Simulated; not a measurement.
A self-consistent single point of CoPd3 (P4mm, 4 atoms in the cell) with the unnamed code.

Level of theory: PBEsol, default PAW files made with PBE (plane waves; the unnamed code).

```
CELL_PARAMETERS angstrom
      3.83882     0.00000     0.00000
      0.00000     3.83882     0.00000
      0.00000     0.00000     3.83882
ATOMIC_POSITIONS crystal
  Co 0.00000 0.00000 0.01303
  Pd 0.00000 0.50000 0.50000
  Pd 0.50000 0.00000 0.50000
  Pd 0.50000 0.50000 0.00000
```
Moments meant for the start (each program seeds them in its own way; μB, in the order of the atoms Co Pd Pd Pd): 3.0 1.0 1.0 1.0.

Reference input (self-consistent single point, DFT, PBEsol, plane waves, default PAW files made with PBE): basis.ecutwfc = 30.9 Ry; kpoints.mp_grid.grid = 5 5 5; hamiltonian.xc = pbesol; hamiltonian.pseudopotentials = {kind: paw} (the program's default PAW files); magnetization.spin_polarized = true; scf.occupations.method = fermi_dirac; scf.occupations.width = 0.0073 Ry. This run's input differs from it in these lines:

Unnamed-code input:
```diff
@@ -12,3 +12,3 @@
 basis:
-  ecutwfc: 30.9 Ry
+  ecutwfc: 54.0 Ry
 kpoints:
```

Log, with long lists cut:

```
SCF iter   1: F=—  HF=-25816.971130 eV  |F-HF|=—  |Δ(HF+E_count)|=         —  Δρ=1.59e-1 (↑1.31e-1 ↓1.59e-1)  dr2=4.00e1  dr2_m=4.11e0  M=3.182 μB ∫|m|=3.267 μB  β_m=0.30  ethr=3.10e-3  ⟨swp⟩=6.6  Hψ=6628  notcnv=0  defer=7
Mixer restart at iter 1: flushing history
all-band conjugate gradients solve this SCF's bands
preconditioner: auto → Kerker (q_TF=auto, 2.834 Å⁻¹)
   [... lines left out ...]
SCF iter  12: F=—  HF=-25812.787861 eV  |F-HF|=—  |Δ(HF+E_count)|=   1.19e-7  Δρ=1.19e-5 (↑1.13e-5 ↓1.19e-5)  dr2=2.04e-7  dr2_m=6.86e-9  M=3.014 μB ∫|m|=3.230 μB  β_m=0.99  ethr=2.23e-9  ⟨swp⟩=2.4  Hψ=2806  notcnv=0  defer=98
SCF iter  13: F=-25812.787860 eV  HF=-25812.787860 eV  |F-HF|=2.96e-8  |Δ(HF+E_count)|=   4.43e-8  Δρ=6.73e-6 (↑4.51e-6 ↓6.73e-6)  dr2=4.95e-8  dr2_m=1.20e-9  M=3.014 μB ∫|m|=3.230 μB  ethr=1.41e-10  ⟨swp⟩=8.4  Hψ=7577  notcnv=0
SCF 1 converged in 13 iterations: F = -25812.787860 eV  dr2 = 4.95e-8
Magnetization: 3.0140 μB (37.0070 up, 33.9930 down)
Absolute magnetization: 3.2297 μB (∫|ρ↑−ρ↓|, with the PAW one-centre terms)
Spin contamination: 0.0867 ħ² per cell (⟨S²⟩ above its minimum at these occupations)
Per-site moments (μB) at R_I (Å): [(2.104740881550953, 1.1052246372515953), (0.33496777148777807, 1.1052246372515953), (0.33496777148777845, 1.1052246372515953), (0.33350953949892825, 1.1197126654922016)]
Free energy (F): -25812.787860 eV
Internal energy: -25812.585927 eV  (E = F + TS)
E sigma→0 (E₀):  -25812.686894 eV
Entropy (-TS):   -0.201933 eV (-50.483 meV/atom)
Fermi energy:    19.086718 eV
--- Forces (eV/Å), atoms counted from 1 ---
  atom   1  Co     0.00000000     0.00000000    -0.23167422
   [... lines left out ...]
  atom   4  Pd     0.00000000     0.00000000     0.03094933
--- Stress (GPa, compression-positive) ---
       -5.372822       0.000000       0.000000
        0.000000      -5.372822       0.000000
        0.000000       0.000000      -5.337830
  P = ⅓ Tr σ = -5.3612 GPa (-53.612 kbar)
  The stress holds the Pulay correction. Without it, at fixed plane waves, as pw.x and ABINIT print it: P = -5.3702 GPa
```

The run converged in 13 iterations. Against the reference run the free energy goes down by 2.7 meV/atom, the pressure moves little (-5.33 to -5.36 GPa), the largest force stays at 0.232 eV/Å and the size of the net moment stays at 0.75 μB/atom.

The starting cell comes from a database of computed structures (which also holds hypothetical and non-ambient phases and stackings), without a prior relaxation at this level. Its lattice was rescaled by up to half a per cent. One atom was moved a little off its site on purpose. The magnetic order is the one reached from the typed start; others were not searched systematically. The unnamed code's pressure includes its estimate of the finite-basis (Pulay) stress.

Cost on one core of a shared machine: roughly 30 s.
